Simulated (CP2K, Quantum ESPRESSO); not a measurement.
A Quantum ESPRESSO input for a self-consistent single point of the (001) slab of Pb (cut from a parent of space group no. 194; 4 atoms in the cell) (DFT, PBE, plane waves, PseudoDojo standard norm-conserving (PBE) pseudopotentials):

```fortran
&control
    calculation = 'scf',
    prefix = 'scf',
    outdir = './out',
    pseudo_dir = './',
    tprnfor = .true.,
    tstress = .true.,
/
&system
    ibrav = 0,
    celldm(1) = 6.66009411,
    nat = 4,
    ntyp = 1,
    ecutwfc = 65,
    occupations = 'smearing',
    smearing = 'fd',
    degauss = 0.0099958,
/
&electrons
    conv_thr = 1.0d-10,
    mixing_beta = 0.2,
    mixing_mode = 'local-TF',
/
ATOMIC_SPECIES
Pb   207.2000  Pb.upf
ATOMIC_POSITIONS angstrom
Pb    0.00000000    0.00000000   15.62150304
Pb    0.00000000    0.00000000    9.87390018
Pb    0.00000000    2.03479598    6.99999696
Pb    1.76218501    1.01739799   12.74769030
K_POINTS automatic
11 11 1  0 0 0
CELL_PARAMETERS alat
   1.00000000     0.00000000     0.00000000
  -0.50000000     0.86602540     0.00000000
   0.00000000     0.00000000     6.41859391
```

Give the CP2K input for the same structure, mesh, smearing and functional.

One input that does it (others would too):

```
&GLOBAL
  PROJECT scf
  RUN_TYPE ENERGY_FORCE
  PRINT_LEVEL LOW
&END GLOBAL
&FORCE_EVAL
  METHOD Quickstep
  STRESS_TENSOR ANALYTICAL
  &DFT
    BASIS_SET_FILE_NAME BASIS_MOLOPT
    POTENTIAL_FILE_NAME GTH_POTENTIALS
    &QS
      METHOD GPW
      EPS_DEFAULT 1E-10
    &END QS
    &MGRID
      CUTOFF 400
      REL_CUTOFF 60
      NGRIDS 4
    &END MGRID
    &SCF
      SCF_GUESS ATOMIC
      EPS_SCF 1E-7
      MAX_SCF 100
      ADDED_MOS 4
      &DIAGONALIZATION
        ALGORITHM STANDARD
      &END DIAGONALIZATION
      &MIXING
        METHOD BROYDEN_MIXING
        ALPHA 0.2
        NBUFFER 8
      &END MIXING
      &SMEAR ON
        METHOD FERMI_DIRAC
        ELECTRONIC_TEMPERATURE [K] 1578.21
      &END SMEAR
    &END SCF
    &KPOINTS
      SCHEME MONKHORST-PACK 11 11 1
    &END KPOINTS
    &XC
      &XC_FUNCTIONAL PBE
      &END XC_FUNCTIONAL
    &END XC
    &PRINT
      &MO
        EIGENVALUES T
        OCCUPATION_NUMBERS T
        NDIGITS 8
        FILENAME mo
        &EACH
          QS_SCF 0
        &END EACH
        ADD_LAST NUMERIC
      &END MO
      &MULLIKEN OFF
      &END MULLIKEN
    &END PRINT
  &END DFT
  &SUBSYS
    &CELL
      ABC 3.52437000 3.52437004 22.62150000
      ALPHA_BETA_GAMMA 90.00000000 90.00000000 119.99999961
      PERIODIC XYZ
    &END CELL
    &COORD
      SCALED
      Pb       0.00000000     0.00000000     0.69056000
      Pb       0.00000000     0.00000000     0.43648300
      Pb       0.33333300     0.66666700     0.30944000
      Pb       0.66666700     0.33333300     0.56352100
    &END COORD
    &KIND Pb
      BASIS_SET DZVP-MOLOPT-SR-GTH
      POTENTIAL GTH-PBE-q4
    &END KIND
  &END SUBSYS
  &PRINT
    &FORCES ON
    &END FORCES
    &STRESS_TENSOR ON
    &END STRESS_TENSOR
  &END PRINT
&END FORCE_EVAL
```

Basis, cutoffs, solver keys and any potentials are the target program's own. This input uses DFT PBE, GPW, DZVP-MOLOPT-SR-GTH basis, GTH-PBE potentials (GTH_POTENTIALS).

The starting cell comes from a database of computed structures (which also holds hypothetical and non-ambient phases and stackings), without a prior relaxation at this level. The slab is cut from that crystal, and its faces are unrelaxed.
